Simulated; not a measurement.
Base system: MgO in the rock salt structure (space group Fm-3m, No. 225; a = 4.254 Å).

Now apply this change: hydrostatic tension (pressure −2 GPa).

Levels (PAW): PBE (420 eV, without spin-orbit coupling); r2SCAN (500 eV, spin-orbit coupling left out); HSE06 (420 eV, no spin-orbit coupling); PBE+SOC (420 eV, spin-orbit coupling included).

One geometry, relaxed with PBE, under each level:

Notes on the quantities. hole mass: degenerate bands, along [100].

The valence-band top lists the three highest levels at Γ (Kramers pairs under SOC), from the VBM.

| level | band gap | lowest conduction level above the VBM at special points | valence-band top at Γ | electron mass | hole mass | pressure |
|---|---|---|---|---|---|---|
| PBE | 4.33 eV | Γ 4.33 eV; L 7.65 eV; X 9.09 eV; K 9.89 eV | 0.00, 0.00, 0.00 eV | 0.34 mₑ (at Γ) | – | -2.00 GPa |
| r2SCAN | 5.20 eV | Γ 5.20 eV; L 8.54 eV; X 9.98 eV; K 10.85 eV | – | 0.35 mₑ (at Γ) | 0.41, 2.1, 2.1 mₑ (at Γ) | -7.37 GPa |
| HSE06 | ? | ? | – | – | – | – |
| PBE+SOC | 4.32 eV | Γ 4.32 eV; L 7.63 eV; X 9.07 eV; K 9.88 eV | 0.00, 0.00, -0.04 eV | 0.34 mₑ (at Γ) | – | -2.00 GPa |

Problem. Give the withheld HSE06 results.

Solution. 
- HSE06, band gap: 6.03 eV
- HSE06, lowest conduction level above the VBM at special points: Γ 6.03 eV; L 9.40 eV; X 10.79 eV

Single points use the geometry relaxed with PBE. Their cutoffs differ, which shifts pressures a little. The spin-orbit shifts are approximate. Load acts through the strain it causes; cell and atoms are relaxed under it. Masses are band curvatures over ±0.01 Å⁻¹ around the edge. No phonon test of stability was made.
